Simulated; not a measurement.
Consider a (110) superlattice of 6 layers of CdTe and 4 of HgTe (both in the zinc blende type), in-plane lattice that of InSb; the cell holds Cd6Te10Hg4; the substrate's cell, relaxed on its own mesh, departs from cubic by 0.3 %.

These are PBE (plane waves to 420 eV, PAW) values and carry that method's errors. No spin–orbit coupling; with elements this heavy it can move edges by tenths of an eV. Its k-point mesh 7×5×2, Fermi–Dirac width 0.01 eV.

Predict its period and gap.

The period is 23.45 Å, the in-plane lattice vector comes out as 4.696 Å and the strain of bulk CdTe held on this lattice, in plane and along the normal is +0.37 and +0.11 %, then -0.18 %. The PBE gap of the superlattice over the mesh and listed points off it is under 0.05 eV.
